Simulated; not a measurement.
Take AgBr in the rock salt structure (space group Fm-3m, No. 225; a = 5.784 Å) as the base.

Computed with Kohn–Sham DFT with the r2SCAN functional, run with PAW and 500 eV plane waves, no spin-orbit coupling.

Before the change:

The shortest interatomic distance is 289.2 pm. The electron mass comes out as 0.22 mₑ (at Γ). The smallest direct gap is 3.20 eV.

Modification: a hydrostatic pressure of 7.5 GPa.

Task: What does the calculation give for the shortest interatomic distance after the change?

Result: The shortest interatomic distance shrinks by 11.37 pm to 277.9 pm.

Task: What does the calculation give for the electron mass after the change?

Result: The electron mass goes from 0.22 mₑ (at Γ) to 0.21 mₑ (at Γ).

Task: What happens to the smallest direct gap?

Result: The smallest direct gap grows by 0.493 eV to 3.70 eV.

Load acts through the strain it causes; cell and atoms are relaxed under it. Masses are band curvatures over ±0.01 Å⁻¹ around the edge. No phonon test of stability was made. Competing high-pressure phases were not computed.
